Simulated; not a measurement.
Consider a 24-atom cell of (Ce,Sn)O2 started in the polar orthorhombic (Pca2_1) structure, site fractions Ce 0.500, Sn 0.500, short-range order +0.50 among the nearest mixed sites of the first mixed sublattice (0 is random, a negative value favours unlike neighbours), space group Pca2_1 at the end, an ordered arrangement that its symmetry holds. Its start:

```
CELL_PARAMETERS angstrom
      5.61968     0.00000     0.00000
      0.00000    10.45091     0.00000
      0.00000     0.00000     5.43726
ATOMIC_POSITIONS crystal
  Ce 0.51763 0.37826 0.32505
  Sn 0.57719 0.86710 0.25450
  Ce 0.98237 0.37826 0.82505
  Sn 0.92281 0.86710 0.75450
  Ce 0.48237 0.12174 0.82505
  Sn 0.42281 0.63290 0.75450
  Ce 0.01763 0.12174 0.32505
  Sn 0.07719 0.63290 0.25450
  O  0.83566 0.49950 0.13932
  O  0.81944 0.98345 0.05265
  O  0.66434 0.49951 0.63932
  O  0.68056 0.98345 0.55265
  O  0.16434 0.00049 0.63932
  O  0.18056 0.51655 0.55265
  O  0.33566 0.00050 0.13932
  O  0.31944 0.51655 0.05265
  O  0.27071 0.25275 0.57323
  O  0.36218 0.73549 0.42325
  O  0.22929 0.25275 0.07323
  O  0.13782 0.73549 0.92325
  O  0.72929 0.24725 0.07323
  O  0.63782 0.76451 0.92325
  O  0.77071 0.24725 0.57323
  O  0.86218 0.76451 0.42325
```

All values below come from PBE (plane waves to 420 eV, PAW). No spin–orbit coupling; the runs are not spin-polarised; cerium has no Hubbard term. Its k-point mesh 4×2×4, Fermi–Dirac width 0.01 eV.

Problem. Predict the alloy's volume, bond lengths and gap.

Solution. 
| Property | Result |
|---|---|
| volume per atom | 13.28 Å³ |
| Ce–O bonds (within 1.22 times the sum of covalent radii) | 2.402 Å on average, from 2.272 to 2.708 (32) |
| O–Sn bonds (within 1.22 times the sum of covalent radii) | 2.098 Å on average, from 2.039 to 2.151 (24) |
| check of the structure type | not passed: over a tenth of the atoms count other neighbours than the ideal type within 1.2 times their shortest bond (scaled by covalent radii), so no mixing enthalpy is given |
| PBE gap over the mesh and listed points off it | 1.94 eV |
